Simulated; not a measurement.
Subject: the energy of configuration A over configuration B. The value is E(A) − E(B).

Cell A: a cell of composition Si71P, 2.17 g/cm³, lattice held at the given values, so it may be under stress; spin state with PBE: no moments, k-point mesh 2×2×2.
```xyz
72
Lattice="11.4597 0.0000 0.0000 0.0000 10.6980 0.0000 0.0000 0.0000 12.6260" Properties=species:S:1:pos:R:3 pbc="T T T"
Si     0.0000     2.5821     5.6541
Si     1.9272     2.7383     7.0023
Si     1.9118     2.7550    11.9145
Si     0.0000     2.6066     0.6727
Si     1.9216     0.7525     8.2760
Si     0.0000     4.5531     4.3132
Si     0.0000     4.5847     1.9659
Si     1.9041     0.7586    10.6320
P      0.0000     0.3045     5.1791
Si     1.9015     5.0386     7.4491
Si     1.9113     5.0491    11.4799
Si     0.0000     0.3259     1.1488
Si     1.9074     7.9389     5.6168
Si     0.0000     8.0905     6.9859
Si     0.0000     8.1043    11.9518
Si     1.9094     7.9566     0.7166
Si     0.0000     6.1155     8.2983
Si     1.9122     9.9511     4.3672
Si     1.8975     9.9552     2.0049
Si     0.0000     6.1227    10.6518
Si     1.9030     5.6414     5.1547
Si     0.0000    10.3907     7.4356
Si     0.0000    10.3894    11.4836
Si     1.9127     5.6624     1.1480
Si     3.8324     2.6003     5.6151
Si     5.7298     2.7422     7.0148
Si     5.7298     2.7548    11.9280
Si     3.8169     2.6015     0.6879
Si     5.7298     0.7531     8.2993
Si     3.8249     4.5861     4.3278
Si     3.8219     4.5877     1.9771
Si     5.7298     0.7599    10.6512
Si     3.8307     0.3114     5.1783
Si     5.7298     5.0331     7.4600
Si     5.7298     5.0470    11.4739
Si     3.8133     0.3154     1.1597
Si     5.7298     7.9436     5.6137
Si     3.8193     8.0913     6.9941
Si     3.8144     8.1059    11.9406
Si     5.7298     7.9527     0.6953
Si     3.8179     6.1047     8.2868
Si     5.7298     9.9237     4.3275
Si     5.7298     9.9412     1.9822
Si     3.8176     6.1210    10.6413
Si     5.7298     5.6543     5.1714
Si     3.8291    10.3776     7.4607
Si     3.8129    10.3946    11.4877
Si     5.7298     5.6616     1.1400
Si     7.6273     2.6003     5.6151
Si     9.5325     2.7383     7.0023
Si     9.5479     2.7550    11.9145
Si     7.6428     2.6015     0.6879
Si     9.5381     0.7525     8.2760
Si     7.6348     4.5861     4.3278
Si     7.6378     4.5877     1.9771
Si     9.5556     0.7586    10.6320
Si     7.6290     0.3114     5.1783
Si     9.5582     5.0386     7.4491
Si     9.5484     5.0491    11.4799
Si     7.6464     0.3154     1.1597
Si     9.5523     7.9389     5.6168
Si     7.6404     8.0913     6.9941
Si     7.6453     8.1059    11.9406
Si     9.5503     7.9566     0.7166
Si     7.6418     6.1047     8.2868
Si     9.5475     9.9511     4.3672
Si     9.5622     9.9552     2.0049
Si     7.6421     6.1210    10.6413
Si     9.5567     5.6414     5.1547
Si     7.6306    10.3776     7.4607
Si     7.6468    10.3946    11.4877
Si     9.5470     5.6624     1.1480
```

Cell B: a cell of composition Si71P, 2.17 g/cm³, lattice held at the given values, so it may be under stress; spin state with PBE: no moments, k-point mesh 2×2×2.
```
CELL_PARAMETERS angstrom
     11.45970     0.00000     0.00000
      0.00000    10.69800     0.00000
      0.00000     0.00000    12.62600
ATOMIC_POSITIONS crystal
  P  0.00000 0.24231 0.44871
  Si 0.16796 0.25716 0.55253
  Si 0.16694 0.25735 0.94514
  Si 0.00000 0.24187 0.05451
  Si 0.16710 0.07216 0.65595
  Si 0.00000 0.42698 0.34655
  Si 0.00000 0.42541 0.15908
  Si 0.16684 0.07224 0.84230
  Si 0.00000 0.02931 0.41381
  Si 0.16576 0.47162 0.58966
  Si 0.16620 0.47149 0.91083
  Si 0.00000 0.02800 0.08913
  Si 0.16520 0.74400 0.44432
  Si 0.00000 0.75737 0.55518
  Si 0.00000 0.75740 0.94522
  Si 0.16633 0.74243 0.05581
  Si 0.00000 0.57144 0.65725
  Si 0.16675 0.93191 0.34308
  Si 0.16642 0.92929 0.15668
  Si 0.00000 0.57128 0.84372
  Si 0.16769 0.52852 0.40877
  Si 0.00000 0.97104 0.59421
  Si 0.00000 0.97098 0.90734
  Si 0.16611 0.52848 0.09297
  Si 0.33451 0.24298 0.44376
  Si 0.50000 0.25664 0.55540
  Si 0.50000 0.25681 0.94446
  Si 0.33366 0.24284 0.05491
  Si 0.50000 0.07073 0.65634
  Si 0.33420 0.42889 0.34292
  Si 0.33378 0.42860 0.15690
  Si 0.50000 0.07083 0.84253
  Si 0.33444 0.02901 0.40913
  Si 0.50000 0.47058 0.59062
  Si 0.50000 0.47099 0.90907
  Si 0.33324 0.02877 0.09007
  Si 0.50000 0.74295 0.44546
  Si 0.33232 0.75673 0.55455
  Si 0.33276 0.75695 0.94506
  Si 0.50000 0.74290 0.05441
  Si 0.33299 0.57011 0.65670
  Si 0.50000 0.92800 0.34243
  Si 0.50000 0.92865 0.15623
  Si 0.33278 0.57084 0.84338
  Si 0.50000 0.52899 0.40954
  Si 0.33322 0.97142 0.59027
  Si 0.33305 0.97088 0.90845
  Si 0.50000 0.52915 0.09051
  Si 0.66549 0.24298 0.44376
  Si 0.83204 0.25716 0.55253
  Si 0.83306 0.25735 0.94514
  Si 0.66634 0.24284 0.05491
  Si 0.83290 0.07216 0.65595
  Si 0.66580 0.42889 0.34292
  Si 0.66622 0.42860 0.15690
  Si 0.83316 0.07224 0.84230
  Si 0.66556 0.02901 0.40913
  Si 0.83424 0.47162 0.58966
  Si 0.83380 0.47149 0.91083
  Si 0.66676 0.02877 0.09007
  Si 0.83480 0.74400 0.44432
  Si 0.66768 0.75673 0.55455
  Si 0.66724 0.75695 0.94506
  Si 0.83367 0.74243 0.05581
  Si 0.66701 0.57011 0.65670
  Si 0.83325 0.93191 0.34308
  Si 0.83358 0.92929 0.15668
  Si 0.66722 0.57084 0.84338
  Si 0.83231 0.52852 0.40877
  Si 0.66678 0.97142 0.59027
  Si 0.66695 0.97088 0.90845
  Si 0.83389 0.52848 0.09297
```

All numbers come from an electronic-structure code, plane waves with PAW, the program's default PAW set, cutoff 420 eV, 500 eV for r2SCAN. The structures are at rest with PBE, within the held lattices; other levels are single points on them. Neutral cells; Fermi-Dirac smearing of at most 0.05 eV in the solids, energies taken to zero width. The lattices are those relaxed with PBE or held as stated, so at other levels the solids can be strained, which adds to the spread. Larger cells are relaxed from a start prepared with the learned potential CHGNet, on a coarser mesh till forces fall under 0.03 eV/Å, which some starts already meet. A dispersion term (D3(BJ), or D4 for r2SCAN) was computed beside these levels and is taken off wherever the name lacks it. The PAW files were made for PBE and serve at the other functionals too. Space groups of crystals are read within 0.01 Å. No zero-point or thermal terms. Cells are local rest points, mostly with their start's symmetry. Values are for these cell sizes. Cell A has symmetry Pm within 0.02 Å and got no random move, so less symmetric positions, which may lie lower, weren't tried. Cell B has symmetry Pm within 0.02 Å and got no random move, so less symmetric positions, which may lie lower, weren't tried.

Problem. Estimate the value that r2SCAN returns for this input.

Solution. -0.04 eV for A less B, too close to call.

Problem. What do the other levels give, and how wide is the spread?

Solution. 
| Functional | value (eV) | less r2SCAN |
|---|---|---|
| PBE | -0.04 | 0.00 |

The levels shown span only 0.00 eV, too little to tell them apart.
